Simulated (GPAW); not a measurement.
**Predicting one run from its neighbours: the energy of slabs against their depth, a (110) slab of CsBr (cut from a parent of space group no. 221; 6 atoms in the cell)**

```
CELL_PARAMETERS angstrom
      4.26855     0.00000     0.00000
      0.00000     6.03664     0.00000
      0.00000     0.00000    20.03659
ATOMIC_POSITIONS crystal
  Cs 0.00000 0.50000 0.34936
  Br 0.50000 0.00000 0.34936
  Cs 0.00000 0.00000 0.50000
  Br 0.50000 0.50000 0.50000
  Cs 0.00000 0.50000 0.65064
  Br 0.50000 0.00000 0.65064
```
(The smallest cell of the table.)

Level of theory: PBE, GPAW PAW datasets PBE (gpaw-data 1.0.1) (plane waves; GPAW).

Base settings: mode = pw; ecut = 600 eV; xc = PBE; kpts = 3 2 1; mesh shift (steps) = 0 0 0; occupations.name = fermi-dirac; occupations.width = 0.02 eV; nbands = -8; symmetry.symmorphic = false; symmetry.tolerance = 0.0005.

The starting cell has typed, rounded lattice constants, without a prior relaxation at this level. The slab is cut from that crystal, and its faces are unrelaxed. Its lattice was rescaled by up to half a per cent. Spin polarisation is off, though cut faces can carry moments.

Deep slabs follow E = 2Aγ + N·e, so a straight line through E against N gives the surface energy without a separate bulk run; a round N·e is taken off to keep the numbers short. The area A is 25.768 Å².

| atoms N | E − N·(-2.956 eV) (eV) |
|---|---|
| 6 | 0.2335 |
| 8 | 0.1917 |
| 10 | 0.1523 |
| 12 | 0.1126 |
| 16 | ? |
| 18 | -0.0066 |

Task: Fit the line to the 5 rows given and predict the withheld one.

Result: Means: x̄ = 10.800, ȳ = 0.13670. Σ(x − x̄)(y − ȳ) = -1.692 and Σ(x − x̄)² = 84.80, so b = -0.01995 and a = ȳ − b·x̄ = 0.35216; γ = a/2A = 0.109 J/m² (unrelaxed) and e = -2.9760 eV per atom. The largest residual of the fitted rows is 0.0010. At x = 16 the line gives 0.0330 eV. The run gave 0.0332 eV, a miss of 0.0002 eV. The table is a window of a longer ladder. The rows were chosen because the form fits them, the withheld one included, so this shows the method and is no test of the form.

Left out of this page: 1 run of the series outside the window shown, repeating another row's setting, or not comparable.
